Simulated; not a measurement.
Base system: AlSb in the zinc blende structure (space group F-43m, No. 216; a = 6.1570 Å). Axes: x, y, z lie along the cube axes.

Computed with PBEsol (PAW; 420 eV plane waves; scalar-relativistic without spin-orbit coupling).

A first run, uniaxial strain ε_xx = −0.92 %, gives secant values C11 ≈ 81 GPa and C12 ≈ 42 GPa from its stress. A second run applies biaxial strain −2.50 %, plane normal [001], relaxed out of plane.

Question: What does linear elasticity predict for −ε⊥/ε∥ in the second run, and what does the run give?

Answer: Linear elasticity: 2 C12/C11 = 1.04. The run gives 0.98; any difference comes from nonlinear terms at these strains and numerical noise.

Stability against distortions was not tested.
